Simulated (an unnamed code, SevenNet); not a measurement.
**ZrSi₂ (Cmcm, No. 63): properties by level of theory**

Reference values: formation enthalpy -0.625 ± 0.02 eV/atom (measured, 298 K, copied from a table, unchecked, no zero-point or thermal correction; as tabulated in Wang et al. (2021), doi:10.1038/s41598-021-94550-5).

```
level (code)            volume per atom (Å³/atom)  formation enthalpy (eV/atom)
----------------------  -------------------------  ----------------------------
SevenNet-l3i5                          (withheld)                        -0.649
LDA (unnamed code)                                16.02                        -0.761
PBE (unnamed code)                                16.80                        -0.665
RPBE (unnamed code)                               17.08                        -0.628
PBEsol-D3(BJ) (unnamed code)                      15.73                    (withheld)
r²SCAN-D4 (unnamed code)                     (withheld)                        -0.686
```

Problem. Complete the blanks.

Solution. 
- SevenNet-l3i5, volume per atom (Å³/atom): 16.86
- PBEsol-D3(BJ) (unnamed code), formation enthalpy (eV/atom): -0.858
- r²SCAN-D4 (unnamed code), volume per atom (Å³/atom): 16.60

Machine-learned potentials (SevenNet-l3i5) are trained on DFT data: a solid inside that data is no test of them.

Caveats: the relaxation could not lower the start's symmetry, so the cell can be a saddle point above a distorted one (SevenNet-l3i5, LDA, PBE, RPBE, PBEsol-D3(BJ), r²SCAN-D4). The unnamed code's density-functional and Hartree–Fock values are scalar-relativistic unless marked +SOC, with PAW data made under PBE.
